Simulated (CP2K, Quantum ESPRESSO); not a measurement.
A Quantum ESPRESSO input for a self-consistent single point of Si (P1, 4 atoms in the cell) (DFT, LDA (PZ), plane waves, GBRV 1.5 ultrasoft (LDA) pseudopotentials):

```fortran
&CONTROL
   calculation = 'scf'
   outdir = './tmp'
   pseudo_dir = './'
   tprnfor = .true.
   tstress = .true.
/
&SYSTEM
   ibrav = 0
   nat = 4
   ntyp = 1
   ecutwfc = 40
   ecutrho = 200
   occupations = 'smearing'
   smearing = 'fermi-dirac'
   degauss = 0.000734986
/
&ELECTRONS
   conv_thr = 1.0d-9
/
ATOMIC_SPECIES
Si    28.0850  si_lda_v1.uspp.F.UPF
CELL_PARAMETERS {angstrom}
   3.8313200000     0.0000000000     0.0000000000
  -1.9156600000     3.3180200000     0.0000000000
   0.0000000000     0.0000000000     6.3326200000
ATOMIC_POSITIONS {angstrom}
Si   -0.0135686198    2.2107403197    0.4376347030
Si    1.9254068781    1.0908388912    5.9292574365
Si    1.8861607517    1.0939080597    3.5499717827
Si    0.0333209900    2.2405527294    2.7483760779
K_POINTS {automatic}
7 7 4  0 0 0
```

Q: Write the same calculation as an input for CP2K.

A: This is the input that was run; spellings and numerical settings could be chosen otherwise.

```
&GLOBAL
  PROJECT si
  RUN_TYPE ENERGY_FORCE
  PRINT_LEVEL MEDIUM
&END GLOBAL
&FORCE_EVAL
  METHOD Quickstep
  STRESS_TENSOR ANALYTICAL
  &DFT
    BASIS_SET_FILE_NAME BASIS_MOLOPT
    POTENTIAL_FILE_NAME GTH_POTENTIALS
    &QS
      METHOD GPW
      EPS_DEFAULT 1E-10
    &END QS
    &MGRID
      CUTOFF 400
      REL_CUTOFF 50
      NGRIDS 5
    &END MGRID
    &SCF
      SCF_GUESS ATOMIC
      EPS_SCF 1E-6
      MAX_SCF 100
      ADDED_MOS 4
      &DIAGONALIZATION
        ALGORITHM STANDARD
      &END DIAGONALIZATION
      &MIXING
        METHOD BROYDEN_MIXING
        ALPHA 0.2
        NBUFFER 12
        BETA 1.5
      &END MIXING
      &SMEAR ON
        METHOD FERMI_DIRAC
        ELECTRONIC_TEMPERATURE [K] 116.05
      &END SMEAR
    &END SCF
    &KPOINTS
      SCHEME MONKHORST-PACK 7 7 4
      GAMMA_CENTERED T
    &END KPOINTS
    &XC
      &XC_FUNCTIONAL PADE
      &END XC_FUNCTIONAL
    &END XC
    &PRINT
      &MO
        EIGENVALUES T
        OCCUPATION_NUMBERS T
        NDIGITS 8
        FILENAME mo
        &EACH
          QS_SCF 0
        &END EACH
        ADD_LAST NUMERIC
      &END MO
      &MULLIKEN ON
      &END MULLIKEN
    &END PRINT
  &END DFT
  &SUBSYS
    &CELL
      A 3.83132000 0.00000000 0.00000000
      B -1.91566000 3.31802000 0.00000000
      C 0.00000000 0.00000000 6.33262000
      PERIODIC XYZ
    &END CELL
    &COORD
      SCALED
      Si       0.32960000     0.66628300     0.06910800
      Si       0.66692500     0.32876200     0.93630400
      Si       0.65714400     0.32968700     0.56058500
      Si       0.34633100     0.67526800     0.43400300
    &END COORD
    &KIND Si
      BASIS_SET DZVP-MOLOPT-SR-GTH-q4
      POTENTIAL GTH-PADE-q4
    &END KIND
  &END SUBSYS
  &PRINT
    &FORCES ON
    &END FORCES
    &STRESS_TENSOR ON
    &END STRESS_TENSOR
  &END PRINT
&END FORCE_EVAL
```

Basis, cutoffs, solver keys and any potentials are the target program's own. This input uses DFT LDA (Pade form), GPW, DZVP-MOLOPT-SR-GTH basis, GTH-PADE potentials (GTH_POTENTIALS). LDA parametrisations can differ slightly between programs.

The starting cell comes from a database of computed structures (which also holds hypothetical and non-ambient phases and stackings), without a prior relaxation at this level. Its atoms were displaced at random from the sites of space group no. 194.
